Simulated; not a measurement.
Start of a relaxation of Mg(S,Se) alloy cell Mg2SSe (wurtzite start), prepared with a machine-learned potential:

```yaml
crystal:
  lattice:
    - [8.28867, 0.00000, 0.00000]
    - [0.00000, 7.17814, 0.00000]
    - [0.00000, 0.00000, 6.70118]
  atoms:
    - { symbol: Mg, position: [0.01066, 0.32582, 0.01035] }
    - { symbol: Mg, position: [0.48910, 0.34106, 0.98763] }
    - { symbol: Mg, position: [0.26089, 0.84106, 0.98763] }
    - { symbol: Mg, position: [0.73934, 0.82582, 0.01035] }
    - { symbol: Mg, position: [0.23934, 0.17417, 0.51035] }
    - { symbol: Mg, position: [0.76089, 0.15894, 0.48763] }
    - { symbol: Mg, position: [0.51066, 0.67417, 0.51035] }
    - { symbol: Mg, position: [0.98911, 0.65894, 0.48763] }
    - { symbol: S, position: [0.99997, 0.33265, 0.37690] }
    - { symbol: Se, position: [0.50017, 0.33398, 0.37712] }
    - { symbol: Se, position: [0.24983, 0.83398, 0.37712] }
    - { symbol: S, position: [0.75003, 0.83265, 0.37690] }
    - { symbol: S, position: [0.25003, 0.16735, 0.87690] }
    - { symbol: Se, position: [0.74983, 0.16602, 0.87712] }
    - { symbol: S, position: [0.49997, 0.66735, 0.87690] }
    - { symbol: Se, position: [0.00017, 0.66603, 0.87712] }
```

Computed with PBE (plane waves to 420 eV, PAW). No spin–orbit coupling. Its k-point mesh 3×4×4, Fermi–Dirac width 0.01 eV.

Held fixed: nothing of the cell; free forces relaxed under 0.03 eV/Å.

Q: What does it relax into, and how much energy is released?

A: The energy falls by 0.028 eV, and the end has space group Pna2_1, which the start had and the run cannot lower.

```yaml
crystal:
  lattice:
    - [8.30696, 0.00000, 0.00000]
    - [0.00000, 7.19437, 0.00000]
    - [0.00000, 0.00000, 6.67689]
  atoms:
    - { symbol: Mg, position: [0.00716, 0.32510, 0.00762] }
    - { symbol: Mg, position: [0.49273, 0.34152, 0.98864] }
    - { symbol: Mg, position: [0.25727, 0.84152, 0.98864] }
    - { symbol: Mg, position: [0.74284, 0.82510, 0.00762] }
    - { symbol: Mg, position: [0.24284, 0.17490, 0.50762] }
    - { symbol: Mg, position: [0.75727, 0.15848, 0.48864] }
    - { symbol: Mg, position: [0.50716, 0.67490, 0.50762] }
    - { symbol: Mg, position: [0.99273, 0.65848, 0.48864] }
    - { symbol: S, position: [0.99927, 0.33030, 0.37783] }
    - { symbol: Se, position: [0.50084, 0.33646, 0.37791] }
    - { symbol: Se, position: [0.24916, 0.83646, 0.37791] }
    - { symbol: S, position: [0.75073, 0.83030, 0.37783] }
    - { symbol: S, position: [0.25073, 0.16970, 0.87783] }
    - { symbol: Se, position: [0.74916, 0.16354, 0.87791] }
    - { symbol: S, position: [0.49927, 0.66970, 0.87783] }
    - { symbol: Se, position: [0.00084, 0.66354, 0.87791] }
```
